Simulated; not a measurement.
Take Cu in the fcc (Cu type) structure (space group Fm-3m, No. 225; a = 3.5638 Å; relaxed with 0.1 eV smearing) as the base. Axes: x, y, z lie along the cube axes.

The values are results of PBEsol (PAW, no spin-orbit coupling), not measurements.

For the base:

```
Property                         Value
-----------------------------  -------
Shortest interatomic distance  2.520 Å
```

Now apply this change: biaxial strain −1.25 %, plane normal [111], relaxed out of plane (Cartesian); in-plane vectors clamped, the third vector and the atoms free.

**Question.** What does the calculation give for the shortest interatomic distance, out-of-plane strain and in-plane stress after the change?

**Answer.** The shortest interatomic distance shrinks by 0.0315 Å to 2.488 Å; the out-of-plane strain amounts to +0.89 %; the mean in-plane stress (compression positive) is +4.4 GPa.

Whether these cells are dynamically stable was not tested. All final runs are without spin polarisation.
